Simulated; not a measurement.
W, element substitutions

The reference is W in the bcc (W type) structure (space group Im-3m, No. 229).

```xyz
1
Lattice="-1.5849 1.5849 1.5849 1.5849 -1.5849 1.5849 1.5849 1.5849 -1.5849" Properties=species:S:1:pos:R:3 pbc="T T T"
W      0.0000     0.0000     0.0000
```

Each row replaces one element on all its sites; cell and atoms are relaxed.

The values are results of r2SCAN (PAW, without spin-orbit coupling), earlier PAW set, not measurements.

| change | density | shortest interatomic distance |
|---|---|---|
| base | 19.17 g/cm³ | 2.745 Å |
| W → Os | 21.81 g/cm³ | … |
| W → Ge | 6.48 g/cm³ | 2.892 Å |
| W → Re | … | … |
| W → Ta | 16.64 g/cm³ | … |

What belongs in the blanks?


- W → Os, shortest interatomic distance: 2.660 Å
- W → Re, density: 20.85 g/cm³
- W → Re, shortest interatomic distance: 2.681 Å
- W → Ta, shortest interatomic distance: 2.862 Å

Whether these cells are dynamically stable was not tested. As relaxed here, Os is a hypothetical phase, not in the database extracts checked. For Ge and Re in this form, whether it has been made was not checked. The final runs are not spin-polarised. This is not the structure that Ge has at room temperature and ambient pressure. This is not the structure that Re has at room temperature and ambient pressure.
